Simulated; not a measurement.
**V (Im-3m): resistivity and electron-phonon coupling**

Consider the following.

```
V
1.0
   -1.46274     1.46274     1.46274
    1.46274    -1.46274     1.46274
    1.46274     1.46274    -1.46274
V
1
Direct
  0.00000   0.00000   0.00000
```

Calculation: LDA, DFPT electron-phonon coupling, linearised Boltzmann equation (plane waves, PAW, scalar-relativistic). Condition of this run: functional LDA. How the cell was made: relaxed with this functional, without spin-orbit coupling.

```yaml
resistivity at 300 K: 25 μΩ·cm
electron mean free path at 300 K (weighted by the current that each state carries): 1.50 nm
resistivity times mean free path for one path shared by all states (from the Fermi surface's area): 3.2 ×10⁻¹⁶ Ω·m²
electron-phonon coupling λ: 1.80
transport coupling λ_tr: 1.71
logarithmic_mean_phonon_energy: 14.6 meV
density of states at the Fermi level: 0.82 states/(eV·spin·cell)
drude_plasma_energy: 8.8 eV
Hall coefficient at 300 K: 5.9 ×10⁻¹¹ m³/C
Tc for μ* = 0.10 (anisotropic Eliashberg): 28 K
Tc for μ* = 0.13 (anisotropic Eliashberg): 25 K
```

A metal at this level (no band gap). Only scattering by harmonic phonons is included (no impurities, grain boundaries, electron-electron scattering or thermal expansion). Spin-orbit coupling is left out. Values near or above 100 μΩ·cm, or paths under about 2 nm, lie near resistivity saturation, where the Boltzmann equation overshoots. Spin fluctuations, which work against superconductivity with these elements, are left out. For metals of groups 4 to 10, Tc at these values of μ* can lie well above the measured one. Phonons are Fourier-interpolated between the q points, which in tests on eleven metals of one or two atoms moved the resistivity by up to 6 %, λ by up to 7 % and the logarithmic mean phonon energy by up to 14 %. In this run, interpolation with the phonon self-energy gave or left imaginary modes, so the soft phonons, and with them λ and Tc, are less certain than those tests suggest. The run warned that the eigensolver left some states short of its tolerance. Halving the electron mesh (40x40x40) moves the resistivity by up to 2 % at 300 K, the mean free path by up to 3 %, the coupling by up to 2 %, Tc by up to 2 %, and the Hall coefficient by up to 16 % over the temperatures run. Smearing 0.20 eV; phonons on a 7x7x7 q mesh, which this run doesn't test and which matters most at low temperature. Tc comes from the anisotropic Migdal-Eliashberg equations with μ*, a chosen number, referred to 19.7 meV.

Treated as nonmagnetic (a ferromagnetic start lost its moment, other orders weren't tried): V (Im-3m).
